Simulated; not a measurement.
A geometry from early in the relaxation of Br on the 1x1 (0001) surface of hcp Ti, one in a 1x1 cell, started at the site 'bridge Ti-Ti (span 2.9 Å)'.

```xyz
5
Lattice="2.9386 0.0000 0.0000 -1.4693 2.5449 0.0000 0.0000 0.0000 26.0000" Properties=species:S:1:pos:R:3 pbc="T T T"
Ti     1.4693     0.8483     9.6168
Ti     0.0000     1.6966    11.7793
Ti     1.4744     0.8512    14.2448
Ti    -0.0063     1.6930    16.5397
Br     0.7368     0.4254    18.6700
```

Slab: 5 atoms, 6.8 Å thick at the start under the adsorbate (thin: gaps and levels are the slab's own); k 12x12x1, smearing 0.1 eV, dipole-corrected; one frame; start symmetry kept, larger cells not searched; no spin, no spin-orbit, no U, no dispersion correction.

### Question
Which of the free atoms feel forces over three tenths of the largest in PBE, and what are they? Held atoms (counted from 1): 1, 2.

### Answer


```
atom  Fx (eV/Å)     Fy     Fz
----  ---------  -----  -----
Br5       -0.01  -0.01  -0.55
Ti4        0.00   0.00   0.29
```
